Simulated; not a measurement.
Base system: CdSe in the wurtzite structure (space group P6_3mc, No. 186).

```
CELL_PARAMETERS angstrom
      4.34005     0.00000     0.00000
     -2.17003     3.75860     0.00000
      0.00000     0.00000     7.07879
ATOMIC_POSITIONS crystal
  Cd 0.66667 0.33333 0.00054
  Cd 0.33333 0.66667 0.50054
  Se 0.66667 0.33333 0.62466
  Se 0.33333 0.66667 0.12466
```

Level of theory: r2SCAN (PAW; 500 eV plane waves; scalar-relativistic without spin-orbit coupling).

One change was made to it. Results:

| quantity | base | after |
|---|---|---|
| volume per atom | 28.87 Å³ | 26.66 Å³ |
| band gap | 1.10 eV | zero |

Q: Which change produced these results?
A. Cd → Cu
B. Se → As

A: B, Se → As. For comparison, the volume per atom in the other runs: Cd → Cu gives 20.11 Å³; Se → Ge gives 26.46 Å³, too close to Se → As for the volume to tell the two apart.

No phonon test of stability was made. As relaxed here, CdAs, CuSe and CdGe are hypothetical phases, not in the database extracts checked. All final runs are without spin polarisation. CdAs and CdGe (to P6_3/mmc) changed shape or symmetry markedly on relaxing and may have left the parent's structure type.
